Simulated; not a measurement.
We consider antifluorite K2O, described by PBEsol-D3(BJ) (PAW).

Run with plane-wave cutoff 520 eV, 10×10×10 k mesh, Fermi–Dirac smearing 0.01 eV, scalar-relativistic PAW data made under PBE.

Properties against volume:

```
V (Å³/atom)  P (GPa)  direct gap at Γ (eV)  smallest gap on the k mesh (eV)
-----------  -------  --------------------  -------------------------------
18.773          2.54                 3.064                            2.303
19.173          1.60                 2.943                            2.224
19.572          0.76                 2.828                            2.148
19.972          0.00                 2.719                            2.075
20.371         -0.68                 2.614                            2.004
20.770         -1.28                 2.515                            1.937
21.170         -1.82                 2.420                            1.872
```

The fundamental gap (2.07 eV at the equilibrium volume, with added k points) lies elsewhere than Γ–Γ.
